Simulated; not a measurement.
The starting structures come from a database of crystals and need not be the phases stable at ambient conditions.

Consider the following.

```yaml
crystal:
  lattice:
    - [3.48638, 0.00000, 0.00000]
    - [-1.74319, 3.01929, 0.00000]
    - [0.00000, 0.00000, 4.17804]
  atoms:
    - { symbol: Mg, position: [0.66667, 0.33333, 0.75000] }
    - { symbol: Mg, position: [0.33333, 0.66667, 0.25000] }
    - { symbol: O, position: [0.66667, 0.33333, 0.25000] }
    - { symbol: O, position: [0.33333, 0.66667, 0.75000] }
```

Space group of this cell: P6_3/mmc. The cell is taken as given.

Calculation: r2SCAN (plane waves, PAW).

The current runs along the normal of the first two printed vectors; no spin-orbit coupling. Scaled by the factor s: the length along the current (ions clamped). Meshes 12×12×8 and 12×12 across the current in all rows.

```json
[
 {"s": "0.97", "mean pressure (GPa)": "5.1", "slowest mid-gap decay constant κ (1/Å)": "?"},
 {"s": "1.00", "mean pressure (GPa)": "0.1", "slowest mid-gap decay constant κ (1/Å)": "0.331"},
 {"s": "1.03", "mean pressure (GPa)": "-3.7", "slowest mid-gap decay constant κ (1/Å)": "0.313"}
]
```

Task: Take the slope of the slowest mid-gap decay constant κ against ln s from the two given rows, extrapolate to s = 0.97, and say what the run there gives.

Result: Slope = (0.313 − 0.331) / ln 1.03 = -0.609 1/Å. The line gives 0.331 + (-0.609) × ln 0.97 = 0.350 1/Å. The run gives 0.350 1/Å, on the line to the digits shown.
